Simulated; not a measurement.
Take W2C (space group P-3m1, No. 164; a = 3.0415 Å, c = 4.6473 Å) as the base. Axes: x lies along a and z along c of the hexagonal cell.

All numbers come from plane-wave PAW DFT at the r2SCAN+rVV10 level (unnamed code 500 eV), without spin-orbit coupling.

For the base:

| Property | Result |
|---|---|
| Band gap | zero |
| Pressure | 0.0 GPa |

The change: uniaxial strain ε_zz = +2.73 %, all other strain components held at zero, atoms relaxed at fixed cell.

Problem. What does the calculation give for the band gap, pressure and energy relative to the base after the change?

Solution. The band gap remains zero; the pressure (mean of the normal stresses, compression positive) goes from zero to -9.3 GPa; the energy increases by 15 meV/atom.

Without a gap, meshes like the base's 18×18×10 leave anisotropic stresses uncertain by several tenths of a GPa, and small strain energies with them. Whether these cells are dynamically stable was not tested. All final runs are without spin polarisation.
